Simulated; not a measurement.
**SiCl3 on the (111) surface of germanium (H on every top atom; a constructed slab, bottom: 1 H on 1 bottom sites), one in a cell of 57 Å², started at the site 'top H'**

These are PBE (plane waves to 420 eV, PAW) values and carry that method's errors.

Slab: 44 atoms, 13.8 Å thick at the start with caps and adatoms under the adsorbate (thin: gaps and levels are the slab's own); k 3x3x1, smearing 0.01 eV, dipole-corrected; 20 atoms held, the rest relaxed; held to the start's symmetry, so lower structures may exist; spin-polarised, ending with about 0.6 μB a cell, a value that depends on the mesh; orders that need a larger cell were not tried, no spin-orbit, no U, no dispersion correction. The slab shows no gap on its mesh. At the end no host atom lies within bonding distance. In PBE it is, or lies within 0.03 eV of, the lowest of the starts that converged.

- energy of the end state, in which the adsorbate took H from the surface and left as HCl3Si, against SiCl4(g) − ½ Cl2(g): 213 kJ/mol
- work function of the top face: 5.24 eV
- change of the step from the bottom to the top vacuum level, against the clean slab: 0.76 eV
- energy released by relaxation: 1.21 eV
- height of the binding atom over the mean of the host atoms within 0.3 Å of the top one: 3.315 Å
- largest move of an atom of the starting surface: 1.82 Å, that of the H atom which the adsorbate took
- cost: roughly 100 core-minutes

A negative adsorption energy means that the adsorbate is more stable on the surface than in its reference.
